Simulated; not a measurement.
TiAs (P6_3/mmc), the program with PBEsol, DFPT electron-phonon coupling, linearised Boltzmann equation: phonon-limited resistivity 52.0 μΩ·cm at 300 K along y (a = (3.61, 0.00, 0.00) Å; b = (-1.80, 3.13, 0.00) Å; c = (0.00, 0.00, 6.06) Å), 70.7 μΩ·cm at 400 K, current-weighted mean free path 3.5 nm, Drude plasma energy 2.97 eV.

Task: What Drude relaxation time do resistivity and plasma energy imply?

Result: ω_p = 4.51e15 s⁻¹, so τ = 1/(ε₀ ω_p² ρ) = 10.7 fs, a damping ħ/τ of 61.7 meV.

Task: What is the classical skin depth at 1 GHz (nonmagnetic, μ₀ = 1.257×10⁻⁶ H/m)?

Result: δ = √(ρ/(π f μ₀)) = 11500 nm.

Task: What temperature coefficient of resistance follows, and how does it compare with 1/T?

Result: (ρ₄₀₀ − ρ₃₀₀)/(100 K × ρ₃₀₀) = 3.60×10⁻³ K⁻¹, against 1/T = 3.33×10⁻³ K⁻¹ for a resistivity proportional to T. It lies higher because phonons are still being populated at 300 K; impurities would add a constant and lower it.

A metal at this level (no band gap). Only scattering by harmonic phonons is included (no impurities, grain boundaries, electron-electron scattering or thermal expansion). Spin-orbit coupling is left out. Halving the electron mesh (28x28x16) moves the resistivity by up to 4 % at 300 K, the mean free path by up to 4 %. Smearing 0.20 eV; phonons on a 5x5x3 q mesh, which this run doesn't test.

Formula and space group known from diffraction (Crystallography Open Database), not checked to be the room-temperature form: TiAs (P6_3/mmc).
